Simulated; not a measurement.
Consider InAgSe₂ in the chalcopyrite structure (space group I-42d, No. 122; a = 6.061 Å, c = 11.886 Å). Axes: x, y, z lie along a, b, c of the conventional cell.

Computed with PBEsol/PAW, no spin-orbit coupling.

For the base:

* **Shortest interatomic distance**: 260.6 pm

Now apply this change: uniaxial strain ε_zz = +1.72 %, all other strain components held at zero, atoms relaxed at fixed cell.

Problem. What happens to the stress, energy relative to the base and shortest interatomic distance?

Solution. The stress (xx, yy, zz, yz, xz, xy; compression positive) amounts to (-0.79, -0.79, -1.09, 0.00, 0.00, 0.00) GPa; the energy rises by 1.6 meV/atom; the shortest interatomic distance grows by 1.6 pm (260.6 pm → 262.2 pm).

No phonon test of stability was made.
